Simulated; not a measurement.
ZnSnP2 with two functionals, isotropic strain +0.49 %

The reference is ZnSnP2 in the chalcopyrite structure (space group I-42d, No. 122; a = 5.702 Å, c = 11.436 Å).

(Cell as relaxed with PBE.)

Levels (PAW): PBE (420 eV, no spin-orbit coupling); r2SCAN (500 eV, spin-orbit coupling left out).

Each level relaxes its own structure.

```tsv
base	PBE	r2SCAN
volume per atom	23.24 Å³	22.60 Å³
lattice parameter a	10.776 bohr	10.678 bohr
band gap	0.68 eV	1.25 eV
```

Perturbation: an isotropic linear strain of +0.49 %; the atoms relax in the strained cell.

```tsv
quantity	PBE	r2SCAN
band gap	0.61 eV	1.18 eV
shift of the gap caused by the change	-0.07 eV	-0.08 eV
pressure (mean of the normal stresses, compression positive)	-0.92 GPa	-1.04 GPa
```

PBE's band gap lies 0.565 eV below r2SCAN's; PBE's pressure lies 0.12 GPa above r2SCAN's. Neither level is exact; r2SCAN is the comparison here, not a measurement.

No phonon test of stability was made.
